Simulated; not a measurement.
This input is the reference run, Pd in the fcc (Cu type) structure (space group Fm-3m, No. 225), computed with DFT with PBE, PAW potentials and a 420 eV plane-wave cutoff, spin-orbit coupling left out:

Input:
```yaml
crystal:
  lattice:
    - [0, 1.9713798996, 1.9713798996]
    - [1.9713798996, 0, 1.9713798996]
    - [1.9713798996, 1.9713798996, 0]
  atoms:
    - { symbol: Pd, position: [0, 0, 0] }
basis: { ecutwfc: 420, ecutrho_ratio: 4, xc_grid: 2, fft_grid_basis: typed }
kpoints: { mp_grid: { grid: [20, 20, 20] } }
hamiltonian:
  xc: pbe
  dispersion: none
  pseudopotentials: { kind: paw }
scf: { occupations: { method: fermi_dirac, width: 0.05 }, convergence: { dr2_threshold: 0.0000000001 } }
output: { forces: true, stress: true }
```

Task: Write the input for this change: the symmetric strain tensor [0.0115 0.0058 -0.0106; 0.0058 0.0094 0.0203; -0.0106 0.0203 -0.0179]; the atoms relax in the strained cell.

Result: 
Input:
```yaml
crystal:
  lattice:
    - [-0.0093640545, 2.0298313136, 1.9760126424]
    - [1.9732527105, 0.0513544464, 1.9152941415]
    - [2.0054847719, 2.0013448741, 0.019122385]
  atoms:
    - { symbol: Pd, position: [0, 0, 0] }
basis: { ecutwfc: 420, ecutrho_ratio: 4, xc_grid: 2, fft_grid_basis: typed }
kpoints: { mp_grid: { grid: [20, 20, 20] } }
hamiltonian:
  xc: pbe
  dispersion: none
  pseudopotentials: { kind: paw }
scf: { occupations: { method: fermi_dirac, width: 0.05 }, convergence: { dr2_threshold: 0.0000000001 } }
relax: { f_tol: 0.005, max_steps: 50 }
output: { forces: true, stress: true }
checkpoint: { write: state.ck, write_every: 1000 }
```
This is the input that was run.

Whether these cells are dynamically stable was not tested. All final runs are without spin polarisation.
